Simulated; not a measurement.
We consider antifluorite Rb₂S, described by PBE0+SOC (PAW).

Run with plane-wave cutoff 460 eV, 6×6×6 k mesh, Fermi–Dirac smearing 0.01 eV, PAW data made under PBE.

Cell (measured lattice):

```
CELL_PARAMETERS angstrom
      0.00000     3.82490     3.82490
      3.82490     0.00000     3.82490
      3.82490     3.82490     0.00000
ATOMIC_POSITIONS crystal
  Rb 0.25000 0.25000 0.25000
  Rb 0.75000 0.75000 0.75000
  S  0.00000 0.00000 0.00000
```

Q: Give the computed band gap and smallest direct gap on the k points sampled.

A: 
* **band gap**: 3.72 eV (on the SCF k mesh) (indirect)
* **smallest direct gap on the k points sampled**: 4.15 eV

Note: cell and atoms aren't relaxed at this level (pressure 0.9 GPa).

Computed values are for the static lattice.

It cost very roughly 7 core-minutes of CPU time.
